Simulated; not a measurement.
Take AlN in the zinc blende structure (space group F-43m, No. 216; a = 4.403 Å) as the base. Axes: x, y, z lie along the cube axes.

(Cell as relaxed with PBE.)

Levels (PAW): PBE (420 eV, spin-orbit coupling left out); PBEsol (420 eV, spin-orbit coupling left out).

Each level relaxes its own structure.

```
base                      PBE    PBEsol
-------------------  --------  --------
volume per atom      10.67 Å³  10.49 Å³
lattice parameter a   4.403 Å   4.378 Å
band gap              3.31 eV   3.19 eV
```

One thing is altered: uniaxial stress, 8 GPa compression along z; all other stress components relax to zero.

| quantity | PBE | PBEsol |
|---|---|---|
| electron mass | 0.45 mₑ along k, 0.36 mₑ across (at X) | 0.43 mₑ along k, 0.36 mₑ across (at X) |
| strain response (xx, yy, zz) | (+2.14, +2.14, −5.68) % | (+2.33, +2.33, −6.02) % |
| valence-band top at Γ (three highest levels, from the VBM) | 0.00, -0.28, -0.28 eV | 0.00, -0.30, -0.30 eV |

The two differ in detail. Neither level is exact; PBEsol is the comparison here, not a measurement.

Masses are band curvatures over ±0.01 Å⁻¹ around the edge. Along k means along the line from Γ to the band edge. Stability under load was not tested beyond the relaxation. This is not the structure that AlN has at room temperature and ambient pressure.
